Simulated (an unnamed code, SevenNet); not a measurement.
## C axis length of AlB2-type NbB₂ at several levels of theory

No measured value is used here.

```
level (code)           value (Å)
---------------------  ---------
SevenNet-l3i5              3.338
LDA (unnamed code)               3.272
PBE (unnamed code)                   …
PBEsol (unnamed code)            3.287
PBE-D3(BJ) (unnamed code)        3.290
PBE-D4 (unnamed code)                …
r²SCAN (unnamed code)                …
r²SCAN-D4 (unnamed code)         3.304
r²SCAN+rVV10 (unnamed code)      3.314
```

Fill in the missing entries.


- PBE (unnamed code), value (Å): 3.325
- PBE-D4 (unnamed code), value (Å): 3.279
- r²SCAN (unnamed code), value (Å): 3.321

The unnamed code's density-functional and Hartree–Fock values are scalar-relativistic unless marked +SOC, with PAW data made under PBE.

Machine-learned potentials (SevenNet-l3i5) are trained on DFT data: a solid inside that data is no test of them.
